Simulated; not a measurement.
The parent structure is HgSe in the zinc blende structure (space group F-43m, No. 216; a = 6.1328 Å). Axes: x, y, z lie along the cube axes.

Method: DFT with PBEsol, PAW potentials and a 420 eV plane-wave cutoff, no spin-orbit coupling.

Base values:

- Pressure: 0.0 GPa

Now apply this change: tensor shear ε_xy = +1.14 % (engineering shear γ = 0.0228); the atoms relax in the strained cell.

**Question.** How does this affect the largest internal atomic displacement, energy relative to the base, valley order and pressure?

**Answer.** The largest internal atomic displacement amounts to 0.017 Å; the energy rises by 1.0 meV/atom; the valley order (the lowest conduction-band minima on the path, energy above the VBM, named in the base's zone) is Γ 0.02 eV; L along [1-1-1] 0.93 eV; L along [111] 1.11 eV; the pressure (mean of the normal stresses, compression positive) is still 0.0 GPa.

With Hg present, leaving out spin-orbit coupling can change the band edges. Stability against distortions was not tested. The final runs are not spin-polarised.
